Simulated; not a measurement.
Hf on the Si site (Hf_Si) in HfSiO4 (I4_1/amd): one set of geometries, relaxed with PBE, evaluated (PAW, plane waves to 420 eV, 500 eV under r2SCAN) with PBE, r2SCAN.

Set-up: 96-site cell; 2×2×2 shifted k-points; start: the Si site; no spin–orbit coupling; energies good to tenths of an eV; flagged in the runs: a host whose relaxation on this sampling wasn't shown to rest, a strain field that reaches the edge of the cell.

```tsv
quantity	PBE	r2SCAN
host gap (eV)	5.31	5.87
ε(0/−1) above the VBM (eV)	not bound	not settled
neutral formation energy against hcp Hf, silicon (eV)	0.79	0.44
carrier at charge −1	electron in a host band	not settled
```

PBE narrows the gap by 0.56 eV against r2SCAN, the highest level run.

"Not bound" means that the carrier spreads over host band states in this cell; a shallow level, bound over tens of ångströms, can't be resolved here.

The program is a quantum-chemistry and plane-wave code.
